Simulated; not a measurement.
A stack in vacuum: 6 layers of WS2, started at parallel, shifted by (1/3,2/3) (WS2 trigonal-prismatic (1H); facing atoms over hollows or bridges).

Level of theory: PBE+D3(BJ) (plane waves to 420 eV, PAW). Scalar-relativistic, without spin–orbit coupling; with elements this heavy it can move edges by tenths of an eV. Its k-point mesh 12×12×1, Fermi–Dirac width 0.01 eV. A dipole correction is on.

Predict its spacing and gap.


- gap between facing atomic planes: 2.91, 2.91, 2.89, 2.91, 2.91 Å
- step of the vacuum level across the stack (top less bottom): -0.40 eV
- PBE gap over the mesh and listed points off it: 0.86 eV, indirect (lowest direct gap 1.52 eV)
- valence and conduction edges under the vacuum level of the lower face: 5.14 and 4.28 eV
